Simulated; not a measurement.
The reference is BaTiO₃ (space group P4mm, No. 99; a = 3.9855 Å, c = 4.2013 Å). Axes: x, y, z lie along a, b, c of the conventional cell.

Computed with PBE, scalar-relativistic without spin-orbit coupling.

Base values:

```
Item        Value
--------  -------
Band gap  1.84 eV
```

The change: the cell is compressed by 2.96 % along y with no lateral relaxation, atoms relaxed at fixed cell.

### Question
Estimate the effect on the stress.

### Answer
The stress (xx, yy, zz, yz, xz, xy; compression positive) comes out as (3.48, 8.76, 2.69, 0.00, 0.00, 0.00) GPa.

### Question
How does this affect the band gap?

### Answer
The band gap increases by 0.053 eV to 1.90 eV.

### Question
How does this affect the energy relative to the base?

### Answer
The energy grows by 10 meV/atom.

The cells carry an imposed strain or load. Whether these cells are dynamically stable was not tested. The final runs are not spin-polarised.
